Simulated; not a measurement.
SrSnO3 (I4/mcm, No. 140, 10 atoms in the cell; start mp-12867; another space group than a measured phase of this formula) was calculated with LDA (plane waves, PAW).

Settings: plane-wave cutoff 500 eV, 10×10×10 k mesh, gaussian smearing 0.02 eV, scalar-relativistic PAW data made under PBE.

Cell (relaxed at this level):

Space group I4/mcm (No. 140); a = b = 5.6011 Å, c = 8.1679 Å, α = β = γ = 90.00°

| atom | site | symmetry | x | y | z |
|---|---|---|---|---|---|
| Sr | 4b | -42m | 0.0000 | 0.5000 | 0.2500 |
| Sn | 4c | 4/m.. | 0.0000 | 0.0000 | 0.0000 |
| O | 8h | m.2m | 0.3085 | 0.1915 | 0.0000 |
| O | 4a | 422 | 0.0000 | 0.0000 | 0.2500 |
(The calculation used a cell of 10 atoms; values per cell refer to that cell.)

Task: Estimate the band gap that the calculation returns.

Result: 
band gap: 2.16 eV (on the SCF k mesh)

Note: the relaxation could not lower the start's symmetry, so the cell can be a saddle point above a distorted one.

Spin–orbit coupling is not included.

The result took roughly 5 core-minutes.

A start named mp-… is a Materials Project structure, which need not be a measured phase.

The program is a code for electronic structure.
